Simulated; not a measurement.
The reference is GaP in the zinc blende structure (space group F-43m, No. 216).

```
CELL_PARAMETERS angstrom
      0.00000     2.72566     2.72566
      2.72566     0.00000     2.72566
      2.72566     2.72566     0.00000
ATOMIC_POSITIONS crystal
  Ga 0.00000 0.00000 0.00000
  P  0.25000 0.25000 0.25000
```

All numbers come from r2SCAN (plane waves to 500 eV, PAW, no spin-orbit coupling).

Base values:

The hole mass comes out as 0.13, 0.37, 0.37 mₑ (at Γ) and the band gap is 1.85 eV.

Now apply this change: every lattice vector is stretched by 1.50 %, atoms relaxed at fixed cell.

Question: What happens to the energy relative to the base, hole mass and band gap?

Answer: The energy rises by 11 meV/atom; the hole mass (degenerate bands, along [100]) changes from 0.13, 0.37, 0.37 mₑ (at Γ) to 0.11, 0.39, 0.39 mₑ (at Γ); the band gap increases by 0.049 eV (1.85 eV → 1.89 eV).

The base cell is relaxed; the stretched cell is held at its imposed strain. The gap is indirect in both, and the conduction-band minimum moves from near X to L on stretching. Masses are band curvatures over ±0.01 Å⁻¹ around the edge. Stability against distortions was not tested.

The program is a first-principles code.
